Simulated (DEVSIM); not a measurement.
Device: abrupt In0.49Ga0.51P p-n junction, at 350 K.

```csv
layer (left to right),material,thickness (μm),Nd (cm⁻³),Na (cm⁻³),τn (s),τp (s)
1,In0.49Ga0.51P,0.140,-,4.1e16,2.7e-9,2.7e-9
2,In0.49Ga0.51P,0.380,6.3e15,-,2.7e-9,2.7e-9
```

Left contact: ohmic. Right contact: ohmic. Voltage is applied to the left contact. Recombination: SRH at mid-gap. Mobility is constant in doping.

This is a model device: material constants are rounded textbook-type values typed into the input, and sizes, dopings and lifetimes were drawn at random. Values at 300 K; Nc and Nv go as T^1.5, mobilities as T to minus their exponent, the gap by Varshni's rule with the affinity fixed.

| parameter | In0.49Ga0.51P |
|---|---|
| gap (eV) | 1.89 |
| affinity (eV) | 4 |
| permittivity | 11.8 |
| Nc (cm⁻³) | 9e17 |
| Nv (cm⁻³) | 1.3e19 |
| μn (cm²/Vs) | 1500 |
| μp (cm²/Vs) | 80 |
| T exponent of μn | 1.66 |
| T exponent of μp | 2 |
| Varshni α (eV/K) | 0.0005 |
| Varshni β (K) | 250 |

DEVSIM, 1D drift-diffusion, Boltzmann statistics, complete ionisation; no tunnelling, impact ionisation, image-force lowering or self-heating.

The thickness of layer 2 was swept, all else fixed.

```
thickness of layer 2 (μm)  dark forward voltage at 1 A/cm² (V)  largest field in the device at zero bias (V/cm)  dark forward voltage at 100 A/cm² (V)
-------------------------  -----------------------------------  -----------------------------------------------  -------------------------------------
0.076                                                    1.247                                           100000                                  1.407
0.13                                                     1.260                                            81000                                  1.418
0.23                                                     1.275                                            63000                                  1.427
0.38                                                     1.282                                            52000                                  1.431
0.65                                                     1.285                                            50000                                  1.435
1.1                                                      1.285                                            50000                                  1.439
1.9                                                      1.286                                            50000                                  1.446
```

From the first row to the last the dark forward voltage at 1 A/cm² goes from 1.247 to 1.286. From the first row to the last the largest field in the device at zero bias goes from 100000 to 50000.
